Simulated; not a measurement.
H on the 1x1 (111) surface of fcc Ir, one in a 2x1 cell, energies for each (13.0 Å²). Energies are against ½ H2(g), without zero-point or thermal terms; each row is named by its start.

These are PBE (plane waves to 420 eV, PAW) values and carry that method's errors.

Task: Which site binds most strongly?
A. hollow Ir-Ir-Ir over Ir at depth 4.4 Å
B. hollow Ir-Ir-Ir over Ir at depth 2.2 Å
C. top Ir
D. bridge Ir-Ir (span 2.7 Å)

Result: C, top Ir. Adsorption energies: top Ir -0.39 eV; hollow Ir-Ir-Ir over Ir at depth 4.4 Å -0.35 eV; bridge Ir-Ir (span 2.7 Å) -0.34 eV; hollow Ir-Ir-Ir over Ir at depth 2.2 Å -0.33 eV.
